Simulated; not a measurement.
The reference is MgSe in the rock salt structure (space group Fm-3m, No. 225).

```yaml
crystal:
  lattice:
    - [0.00000, 2.69565, 2.69565]
    - [2.69565, 0.00000, 2.69565]
    - [2.69565, 2.69565, 0.00000]
  atoms:
    - { symbol: Mg, position: [0.00000, 0.00000, 0.00000] }
    - { symbol: Se, position: [0.50000, 0.50000, 0.50000] }
```

Cartesian axes are those of the cell as printed.

All numbers come from LDA, without spin-orbit coupling.

For the base:

Band gap: 1.72 eV
Electron mass: 0.49 mₑ along k, 0.23 mₑ across (at X)
Shortest interatomic distance: 2.696 Å

The change: uniaxial strain ε_zz = +1.00 %, all other strain components held at zero; the atoms relax in the strained cell.

**Question.** What does the calculation give for the band gap, electron mass, shortest interatomic distance and energy relative to the base after the change?

**Answer.** The band gap drops by 0.064 eV, from 1.72 eV to 1.65 eV; the electron mass changes from 0.49 mₑ along k, 0.23 mₑ across (at X) to 0.48 mₑ along k, 0.23 mₑ across (at X); the shortest interatomic distance remains 2.696 Å; the energy increases by 0.8 meV/atom.

Effective masses come from finite differences of ±0.01 Å⁻¹. Along k means along the line from Γ to the band edge. Stability against distortions was not tested.
